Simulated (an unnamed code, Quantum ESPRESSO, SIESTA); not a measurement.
# CaMg2 (P-3m1, 6 atoms in the cell) computed with different codes at matched settings

Self-consistent single point.

```
CaMg2
1.0
    3.44507     0.00000     0.00000
   -1.72253     2.98352     0.00000
    0.00000     0.00000    16.88730
Ca Mg
2 4
Direct
  0.66667   0.33333   0.09557
  0.33333   0.66667   0.90443
  0.33333   0.66667   0.26599
  0.66667   0.33333   0.73401
  0.66667   0.33333   0.42201
  0.33333   0.66667   0.57799
```

Shared settings, as the unnamed code writes them: kpoints.mp_grid.grid = 6 6 2; scf.occupations.method = gaussian; scf.occupations.width = 0.0073 Ry. Potentials and cutoffs stand in the table.

```csv
code,model,pressure (GPa),largest force (eV/Å),cutoff
unnamed code,"LDA (PW92), PAW files made with PBE",-1.79,0.129,default
SIESTA,"LDA PW92, numerical atomic orbitals DZP, PseudoDojo LDA standard norm-conserving potentials (rewritten from UPF to PSML)",2.18,0.477,grid 400 Ry
Quantum ESPRESSO,"LDA (PZ), GBRV 1.5 ultrasoft (LDA) pseudopotentials",-1.79,0.129,40 Ry
```

Size of the force on each atom (eV/Å): Sizes of forces hide their directions.

```csv
code,Ca1,Ca2,Mg3,Mg4,Mg5,Mg6
unnamed code,0.129,0.129,0.091,0.091,0.027,0.027
SIESTA,0.330,0.330,0.477,0.477,0.068,0.068
Quantum ESPRESSO,0.129,0.129,0.090,0.090,0.026,0.026
```

The spread over the programs that give each value: pressure within 3.97 GPa; largest force within 0.348 eV/Å.

SIESTA uses small atom-centred bases, whose incompleteness enters pressures, forces and empty levels differently from a plane-wave cutoff. The unnamed code's pressure is given at a fixed set of plane waves, as the other plane-wave codes print theirs. The same LDA comes in different parametrisations, which differ slightly. In the pressure, SIESTA (by 3.97) lies more than 1 GPa from the median of the plane-wave programs. In the force vectors, SIESTA (by 0.387) lies more than 0.08 eV/Å from the median of the plane-wave programs.

On the base mesh (8 8 2) the same programs gave: the unnamed code pressure -1.81 GPa; Quantum ESPRESSO pressure -1.82 GPa; SIESTA pressure 2.15 GPa.

This layered P-3m1 cell is a hypothetical structure from a database of computed structures, taken without a prior relaxation at this level. Real CaMg2 is a hexagonal C14 Laves phase (P6_3/mmc).

Left out of this page: ABINIT (with a known weakness of the program); CP2K (on another mesh).

Keys are those of the unnamed code.
